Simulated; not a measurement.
Step 2 of the relaxation of N interstitial in fcc Al, charge 0: positions (Å) and forces (eV/Å). Calculation: PBE, PAW (plane waves to 420 eV). 4×4×4 shifted k-points, no spin polarisation. The relaxation began from host sites. No random moves were made, so the site's symmetry is held. Other starts of this defect can end lower.

```
109
Lattice="12.1242 0.0000 0.0000 0.0000 12.1242 0.0000 0.0000 0.0000 12.1242" Properties=species:S:1:pos:R:3:forces:R:3 pbc="T T T"
Al     0.0051     0.0051     0.0045   -0.0036   -0.0036   -0.0005
Al    -0.0035     2.0189     2.0207    0.0021    0.0000    0.0000
Al     2.0189    -0.0035     2.0207    0.0000    0.0021    0.0000
Al     2.0194     2.0194    -0.0013   -0.0036   -0.0036   -0.0036
Al     0.0051     0.0051     4.0369   -0.0036   -0.0036    0.0005
Al     0.0051     2.0252     6.0570   -0.0036   -0.0005    0.0036
Al     2.0252     0.0051     6.0570   -0.0005   -0.0036    0.0036
Al     2.0194     2.0194     4.0427   -0.0036   -0.0036    0.0036
Al     0.0006     0.0006     8.0828    0.0020    0.0020    0.0000
Al     0.0051     2.0252    10.1086   -0.0036   -0.0005   -0.0036
Al     2.0252     0.0051    10.1086   -0.0005   -0.0036   -0.0036
Al     2.0207     2.0207     8.0828   -0.0042   -0.0042    0.0000
Al    -0.0035     4.0414    -0.0018    0.0021    0.0000    0.0000
Al    -0.0035     6.0639     2.0207    0.0021    0.0000    0.0000
Al     1.9996     4.0414     2.0207   -0.2504    0.0000    0.0000
Al     2.0194     6.0634    -0.0013   -0.0036    0.0036   -0.0036
Al    -0.0035     4.0414     4.0432    0.0021    0.0000    0.0000
Al     0.0051     6.0576     6.0570   -0.0036    0.0005    0.0036
Al     2.0189     4.0414     6.0656    0.0000    0.0000   -0.0021
Al     2.0194     6.0634     4.0427   -0.0036    0.0036    0.0036
Al     0.0041     4.0414     8.0828   -0.0106    0.0000    0.0000
Al     0.0051     6.0576    10.1086   -0.0036    0.0005   -0.0036
Al     2.0189     4.0414    10.1000    0.0000    0.0000    0.0021
Al     2.0207     6.0621     8.0828   -0.0042    0.0042    0.0000
Al     0.0051     8.0777     0.0045   -0.0036    0.0036   -0.0005
Al     0.0041    10.1035     2.0207   -0.0106    0.0000    0.0000
Al     2.0189     8.0863     2.0207    0.0000   -0.0021    0.0000
Al     2.0207    10.1035     0.0000   -0.0042    0.0000   -0.0042
Al     0.0051     8.0777     4.0369   -0.0036    0.0036    0.0005
Al     0.0006    10.1035     6.0615    0.0020    0.0000   -0.0020
Al     2.0252     8.0777     6.0570   -0.0005    0.0036    0.0036
Al     2.0207    10.1035     4.0414   -0.0042    0.0000    0.0042
Al     0.0006     8.0822     8.0828    0.0020   -0.0020    0.0000
Al     0.0006    10.1035    10.1041    0.0020    0.0000    0.0020
Al     2.0252     8.0777    10.1086   -0.0005    0.0036   -0.0036
Al     2.0196    10.1035     8.0828   -0.0001    0.0000    0.0000
Al     4.0414    -0.0035    -0.0018    0.0000    0.0021    0.0000
Al     4.0414     1.9996     2.0207    0.0000   -0.2504    0.0000
Al     6.0639    -0.0035     2.0207    0.0000    0.0021    0.0000
Al     6.0634     2.0194    -0.0013    0.0036   -0.0036   -0.0036
Al     4.0414    -0.0035     4.0432    0.0000    0.0021    0.0000
Al     4.0414     2.0189     6.0656    0.0000    0.0000   -0.0021
Al     6.0576     0.0051     6.0570    0.0005   -0.0036    0.0036
Al     6.0634     2.0194     4.0427    0.0036   -0.0036    0.0036
Al     4.0414     0.0041     8.0828    0.0000   -0.0106    0.0000
Al     4.0414     2.0189    10.1000    0.0000    0.0000    0.0021
Al     6.0576     0.0051    10.1086    0.0005   -0.0036   -0.0036
Al     6.0621     2.0207     8.0828    0.0042   -0.0042    0.0000
Al     4.0414     4.0414    -0.0211    0.0000    0.0000   -0.2504
Al     4.0414     6.0832     2.0207    0.0000    0.2504    0.0000
Al     6.0832     4.0414     2.0207    0.2504    0.0000    0.0000
Al     6.0634     6.0634    -0.0013    0.0036    0.0036   -0.0036
Al     4.0414     4.0414     4.0625    0.0000    0.0000    0.2504
Al     4.0414     6.0639     6.0656    0.0000    0.0000   -0.0021
Al     6.0639     4.0414     6.0656    0.0000    0.0000   -0.0021
Al     6.0634     6.0634     4.0427    0.0036    0.0036    0.0036
Al     4.0414     4.0414     8.0828    0.0000    0.0000    0.0000
Al     4.0414     6.0639    10.1000    0.0000    0.0000    0.0021
Al     6.0639     4.0414    10.1000    0.0000    0.0000    0.0021
Al     6.0621     6.0621     8.0828    0.0042    0.0042    0.0000
Al     4.0414     8.0863    -0.0018    0.0000   -0.0021    0.0000
Al     4.0414    10.1035     2.0207    0.0000    0.0000    0.0000
Al     6.0639     8.0863     2.0207    0.0000   -0.0021    0.0000
Al     6.0621    10.1035     0.0000    0.0042    0.0000   -0.0042
Al     4.0414     8.0863     4.0432    0.0000   -0.0021    0.0000
Al     4.0414    10.1035     6.0580    0.0000    0.0000    0.0106
Al     6.0576     8.0777     6.0570    0.0005    0.0036    0.0036
Al     6.0621    10.1035     4.0414    0.0042    0.0000    0.0042
Al     4.0414     8.0787     8.0828    0.0000    0.0106    0.0000
Al     4.0414    10.1035    10.1076    0.0000    0.0000   -0.0106
Al     6.0576     8.0777    10.1086    0.0005    0.0036   -0.0036
Al     6.0632    10.1035     8.0828    0.0001    0.0000    0.0000
Al     8.0777     0.0051     0.0045    0.0036   -0.0036   -0.0005
Al     8.0863     2.0189     2.0207   -0.0021    0.0000    0.0000
Al    10.1035     0.0041     2.0207    0.0000   -0.0106    0.0000
Al    10.1035     2.0207     0.0000    0.0000   -0.0042   -0.0042
Al     8.0777     0.0051     4.0369    0.0036   -0.0036    0.0005
Al     8.0777     2.0252     6.0570    0.0036   -0.0005    0.0036
Al    10.1035     0.0006     6.0615    0.0000    0.0020   -0.0020
Al    10.1035     2.0207     4.0414    0.0000   -0.0042    0.0042
Al     8.0822     0.0006     8.0828   -0.0020    0.0020    0.0000
Al     8.0777     2.0252    10.1086    0.0036   -0.0005   -0.0036
Al    10.1035     0.0006    10.1041    0.0000    0.0020    0.0020
Al    10.1035     2.0196     8.0828    0.0000   -0.0001    0.0000
Al     8.0863     4.0414    -0.0018   -0.0021    0.0000    0.0000
Al     8.0863     6.0639     2.0207   -0.0021    0.0000    0.0000
Al    10.1035     4.0414     2.0207    0.0000    0.0000    0.0000
Al    10.1035     6.0621     0.0000    0.0000    0.0042   -0.0042
Al     8.0863     4.0414     4.0432   -0.0021    0.0000    0.0000
Al     8.0777     6.0576     6.0570    0.0036    0.0005    0.0036
Al    10.1035     4.0414     6.0580    0.0000    0.0000    0.0106
Al    10.1035     6.0621     4.0414    0.0000    0.0042    0.0042
Al     8.0787     4.0414     8.0828    0.0106    0.0000    0.0000
Al     8.0777     6.0576    10.1086    0.0036    0.0005   -0.0036
Al    10.1035     4.0414    10.1076    0.0000    0.0000   -0.0106
Al    10.1035     6.0632     8.0828    0.0000    0.0001    0.0000
Al     8.0777     8.0777     0.0045    0.0036    0.0036   -0.0005
Al     8.0787    10.1035     2.0207    0.0106    0.0000    0.0000
Al    10.1035     8.0787     2.0207    0.0000    0.0106    0.0000
Al    10.1035    10.1035    -0.0011    0.0000    0.0000   -0.0001
Al     8.0777     8.0777     4.0369    0.0036    0.0036    0.0005
Al     8.0822    10.1035     6.0615   -0.0020    0.0000   -0.0020
Al    10.1035     8.0822     6.0615    0.0000   -0.0020   -0.0020
Al    10.1035    10.1035     4.0425    0.0000    0.0000    0.0001
Al     8.0822     8.0822     8.0828   -0.0020   -0.0020    0.0000
Al     8.0822    10.1035    10.1041   -0.0020    0.0000    0.0020
Al    10.1035     8.0822    10.1041    0.0000   -0.0020    0.0020
Al    10.1035    10.1035     8.0828    0.0000    0.0000    0.0000
N      4.0414     4.0414     2.0207    0.0000    0.0000    0.0000
```

The cell's energy here lies 0.017 eV above the relaxed end, reached after 4 steps.
